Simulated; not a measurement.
Unnamed-code run on LaAlO3 (R-3c, 10 atoms in the cell): self-consistent single point.

Method of the run: PBE, PAW files (plane waves; the unnamed code).

```xyz
10
Lattice="2.6471 1.5283 4.3083 -2.6471 1.5283 4.3083 0.0000 -3.0566 4.3083" Properties=species:S:1:pos:R:3 pbc="T T T"
La     0.0000     0.0000     3.2312
La     0.0000     0.0000     9.6936
Al     0.0000     0.0000     0.0000
Al     0.0000     0.0000     6.4624
O      1.4075    -0.6187     7.5395
O     -1.4075     0.6187     5.3853
O     -0.1680     1.5283     7.5395
O      0.1680    -1.5283     5.3853
O     -1.2395    -0.9096     7.5395
O      1.2395     0.9096     5.3853
```

Reference input (self-consistent single point, DFT, HSE06, plane waves, PAW files made with PBE): basis.ecutwfc = 30.9 Ry; kpoints.mp_grid.grid = 4 4 4; hamiltonian.xc = hse06; hamiltonian.pseudopotentials = {kind: paw} (the program's default PAW files); scf.occupations.method = fermi_dirac; scf.occupations.width = 0.0037 Ry. This run's input differs from it in these lines:

Unnamed-code input:
```diff
@@ -23,3 +23,3 @@
 hamiltonian:
-  xc: hse06
+  xc: pbe
   pseudopotentials:
```

The program printed (abridged):

```
SCF iter   1: F=—  HF=-16998.491940 eV  |F-HF|=—  |Δ(HF+E_count)|=         —  Δρ=5.08e-2  dr2=3.23e0  ethr=3.10e-3  ⟨swp⟩=4.2  Hψ=2131  notcnv=0
all-band conjugate gradients solve this SCF's bands
preconditioner: auto → Resta (q_TF=auto, 2.514 Å⁻¹)
SCF iter   2: F=—  HF=-16998.118562 eV  |F-HF|=—  |Δ(HF+E_count)|=   3.73e-1  Δρ=2.99e-2  dr2=1.06e0  ethr=3.10e-3  ⟨swp⟩=3.5  Hψ=1167  notcnv=0  defer=40
   [... lines left out ...]
SCF iter   5: F=—  HF=-16997.899286 eV  |F-HF|=—  |Δ(HF+E_count)|=   2.44e-3  Δρ=6.05e-4  dr2=2.53e-4  ethr=1.79e-5  ⟨swp⟩=2.1  Hψ=889  notcnv=0  defer=49
SCF iter   6: F=—  HF=-16997.899304 eV  |F-HF|=—  |Δ(HF+E_count)|=   1.80e-5  Δρ=9.50e-5  dr2=7.45e-6  ethr=3.95e-7  ⟨swp⟩=2.0  Hψ=884  notcnv=0  defer=49
SCF iter   7: F=—  HF=-16997.899215 eV  |F-HF|=—  |Δ(HF+E_count)|=   8.86e-5  Δρ=1.48e-5  dr2=1.70e-7  ethr=1.16e-8  ⟨swp⟩=2.1  Hψ=830  notcnv=0  defer=49
SCF iter   8: F=-16997.899215 eV  HF=-16997.899215 eV  |F-HF|=3.27e-9  |Δ(HF+E_count)|=   1.13e-7  Δρ=3.01e-6  dr2=8.94e-9  ethr=1.56e-10  ⟨swp⟩=12.9  Hψ=2823  notcnv=0
SCF 1 converged in 8 iterations: F = -16997.899215 eV  dr2 = 8.94e-9
Free energy (F): -16997.899215 eV
Internal energy: -16997.899215 eV  (E = F + TS)
E sigma→0 (E₀):  -16997.899215 eV
Fermi energy:    13.948850 eV
--- Forces (eV/Å), atoms counted from 1 ---
  atom   1  La    -0.00000000     0.00000000    -0.00000000
  atom   2  La     0.00000000     0.00000000     0.00000000
  atom   3  Al     0.00000000    -0.00000000    -0.00000000
  atom   4  Al     0.00000000     0.00000000     0.00000000
  atom   5  O     -0.01406783    -0.02436620    -0.00000000
  atom   6  O      0.01406783     0.02436620     0.00000000
  atom   7  O      0.02813566     0.00000000     0.00000000
  atom   8  O     -0.02813566    -0.00000000    -0.00000000
  atom   9  O     -0.01406783     0.02436620     0.00000000
  atom  10  O      0.01406783    -0.02436620    -0.00000000
--- Stress (GPa, compression-positive) ---
       13.718632       0.000000       0.000000
        0.000000      13.718632       0.000000
        0.000000       0.000000      13.361927
  P = ⅓ Tr σ = 13.5997 GPa (135.997 kbar)
  The stress holds the Pulay correction. Without it, at fixed plane waves, as pw.x and ABINIT print it: P = 13.1917 GPa
```

The run converged in 8 iterations. Against the reference run the pressure goes from 7.73 to 13.60 GPa, the largest force hardly changes (0.031 to 0.028 eV/Å) and the gap on the mesh goes from 5.472 to 4.010 eV.

The starting cell comes from a database of computed structures (which also holds hypothetical and non-ambient phases and stackings), without a prior relaxation at this level. Its lattice was rescaled by a random factor within 2.5 % of one. With a pressure of about 14 GPa the cell is away from its equilibrium volume at this level. The unnamed code's pressure includes its estimate of the finite-basis (Pulay) stress.
